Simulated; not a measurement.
We look at the formation energy of InBi (P4/nmm) from the elements. Reaction: Bi (R-3m) + In (I4/mmm) → InBi (P4/nmm). Negative: the products are lower in energy. The value is per atom of the solid.

InBi (P4/nmm), 4 atoms in the cell; this is a cell from a database of computed structures that this text hasn't matched to a measured one, k-point mesh 10×10×10 on the run's own vectors.
```xyz
4
Lattice="4.9153 0.0000 0.0000 0.0000 4.9153 0.0000 0.0000 0.0000 4.8758" Properties=species:S:1:pos:R:3 pbc="T T T"
In     2.4577     2.4577     0.0000
In     0.0000     0.0000     0.0000
Bi     2.4577     0.0000     1.9558
Bi     0.0000     2.4577     2.9200
```

Bi (R-3m), 2 atoms in the cell, k-point mesh 16×16×16 on the run's own vectors. Conventional cell: a = 4.5321 Å, b = 4.5321 Å, c = 11.6526 Å, α = 90.00°, β = 90.00°, γ = 120.00°.

In (I4/mmm), 1 atom in the cell, k-point mesh 24×24×24 on the run's own vectors. Conventional cell: a = b = 3.3743 Å, c = 4.5822 Å, α = β = γ = 90.00°.

Plane-wave PAW calculations with the program, its default PAW set, cutoff 420 eV. The structures are at rest with PBE+D3(BJ). Neutral cells; Fermi-Dirac smearing of at most 0.10 eV in the solids, energies taken to zero width. No zero-point or thermal terms. The runs are scalar-relativistic, without spin-orbit coupling.

Problem. Give the value at the level PBE+D3(BJ).

Solution. -0.02 eV/atom, for Bi (R-3m) + In (I4/mmm) → InBi (P4/nmm).
